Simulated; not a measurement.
# C (model structure, P4₂/ncm, No. 138, 12 atoms in the cell): smallest direct gap on the k points sampled by level of theory

No measured value is used here.

| level (code) | value (eV) |
|---|---|
| LDA | 4.80 |
| PBEsol | 4.79 |
| r²SCAN | … |
| HSE06 | 6.26 |

Problem. What belongs in the gaps?

Solution. 
- r²SCAN, value (eV): 5.23

At these levels the smallest gap is indirect and lower: LDA 3.60, PBEsol 3.58, r²SCAN 4.00, HSE06 4.88 eV. Computed values are for a static lattice.  Values are at the PBEsol cell. Cutoffs and k meshes differ between the levels. The program's density-functional and Hartree–Fock values are scalar-relativistic unless marked +SOC, with PAW data made under PBE.

A model structure was made by putting elements into a prototype or built by hand; it is no filed structure, need not be a known phase, and can be a saddle point held by its symmetry.
